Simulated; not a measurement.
Start from SnS₂ in the CdI2 type structure (space group P-3m1, No. 164; a = 3.6261 Å, c = 5.5729 Å; layered, stacked along the Cartesian z axis).

One thing is altered: cell and atoms relaxed at a pressure of 1.8 GPa.

Levels (PAW): PBEsol-D3(BJ) (420 eV, scalar-relativistic without spin-orbit coupling); r2SCAN (500 eV, no spin-orbit coupling); HSE06 (420 eV, scalar-relativistic without spin-orbit coupling).

At the geometry relaxed with PBEsol-D3(BJ), these levels gave the following band gaps, in shuffled order: (a) 1.73 eV, (b) 1.22 eV, (c) 0.81 eV.

Task: Match each gap to its level.

Result: (a) HSE06; (b) r2SCAN; (c) PBEsol-D3(BJ).

Single points use the geometry relaxed with PBEsol-D3(BJ). HSE06 was sampled on its mesh, a few special points and the semilocal edge points, so its gap is an upper bound. Load acts through the strain it causes; cell and atoms are relaxed under it. Whether these cells are dynamically stable was not tested.
